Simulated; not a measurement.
Some atoms of an NVE trajectory of Ta (bcc), cell Ta54, started from the crystal, held near 4 GPa [in the run: it stayed crystalline; mean temperature 303 K (target 300 K); density 16.64 g/cm³]; time step 4.0 fs, velocity Verlet. These are PBE (plane waves, PAW) values and carry that method's errors. On the run's last frame a denser k-mesh moved the forces by 0.077 eV/Å rms, the static pressure by -0.36 GPa and the free energy by 11 meV/atom, which is about how far such values are converged.

```
atom  mass (u)                  x y z (Å)                      v (Å/fs)                F (eV/Å)
----  --------  -------------------------  ----------------------------  ----------------------
Ta1    180.948   0.07831 0.05292 -0.13296   0.002513 0.000205 -0.000300  -0.7689 -0.2345 0.8277
Ta5    180.948    0.00167 0.10305 6.45147    0.000423 0.000468 0.001184   0.0470 -0.0277 0.9411
Ta9    180.948   -0.03613 3.35840 3.32845   -0.000017 0.000576 0.000190   0.2683 0.1848 -1.0544
Ta13   180.948   0.04987 6.61510 -0.08549  0.000159 -0.001916 -0.001053   -0.2670 0.4779 0.2456
Ta19   180.948  3.34927 -0.02687 -0.01859  -0.000154 -0.001021 0.001233   0.1081 0.6779 -0.7098
Ta27   180.948    3.28743 3.41243 3.26844  -0.000977 0.000660 -0.000037  0.6638 -0.4947 -0.1727
Ta35   180.948    3.38278 6.64300 6.46420  -0.001496 -0.001530 0.001033   -0.9486 0.3561 0.6268
Ta39   180.948    6.72703 0.02470 3.20600   -0.001765 0.000998 0.002366   -0.3749 0.6153 0.1931
```

Q: Give their positions one step later.

A: x' = x + vΔt + FΔt²/(2m), with 1 eV/(Å·u) = 0.0096485 Å/fs².
```json
[
 {"atom": "Ta1", "x' y' z' (Å)": "0.08803 0.05364 -0.13381"},
 {"atom": "Ta5", "x' y' z' (Å)": "0.00338 0.10492 6.45661"},
 {"atom": "Ta9", "x' y' z' (Å)": "-0.03609 3.36079 3.32876"},
 {"atom": "Ta13", "x' y' z' (Å)": "0.05039 6.60763 -0.08960"},
 {"atom": "Ta19", "x' y' z' (Å)": "3.34870 -0.03067 -0.01396"},
 {"atom": "Ta27", "x' y' z' (Å)": "3.28381 3.41486 3.26821"},
 {"atom": "Ta35", "x' y' z' (Å)": "3.37639 6.63703 6.46860"},
 {"atom": "Ta39", "x' y' z' (Å)": "6.71981 0.02896 3.21554"}
]
```
